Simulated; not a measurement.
This concerns the energy of one form of Li over another. The value is E(A) − E(B), in meV per atom.

A: Li (hcp, P6₃/mmc), 2 atoms in the cell; this is a structure built by hand that this text hasn't matched to a measured one, k-point mesh 24×24×12 on the run's own vectors.
```yaml
crystal:
  lattice:
    - [2.95594, 0.00000, 0.00000]
    - [-1.47797, 2.55992, 0.00000]
    - [0.00000, 0.00000, 4.84101]
  atoms:
    - { symbol: Li, position: [0.33333, 0.66667, 0.75000] }
    - { symbol: Li, position: [0.66667, 0.33333, 0.25000] }
```

B: Li (bcc, Im-3m), 1 atom in the cell, k-point mesh 24×24×24 on the run's own vectors.
```xyz
1
Lattice="-1.6623 1.6623 1.6623 1.6623 -1.6623 1.6623 1.6623 1.6623 -1.6623" Properties=species:S:1:pos:R:3 pbc="T T T"
Li     0.0000     0.0000     0.0000
```

Computed with an electronic-structure code (plane waves, PAW), the program's default PAW set, cutoff 420 eV, 500 eV for r2SCAN. The structures are at rest with PBE+D3(BJ); other levels are single points on them. Neutral cells; Fermi-Dirac smearing of at most 0.10 eV in the solids, energies taken to zero width. The lattices are those relaxed with PBE+D3(BJ), so at other levels the solids can be strained, which adds to the spread. A dispersion term (D3(BJ), or D4 for r2SCAN) was computed beside these levels and is taken off wherever the name lacks it. No zero-point or thermal terms.

### Question
What is the computed value (PBE+D3(BJ))?

### Answer
-2 meV/atom for A less B, too close to call.

### Question
List the value at the remaining levels and say how far they part.

### Answer
| Method | value (meV/atom) | less PBE+D3(BJ) |
|---|---|---|
| PBE | -1 | 1 |
| r2SCAN+D4 | -1 | 1 |

The levels shown span only 1 meV/atom, too little to tell them apart.

The program is an electronic-structure code.
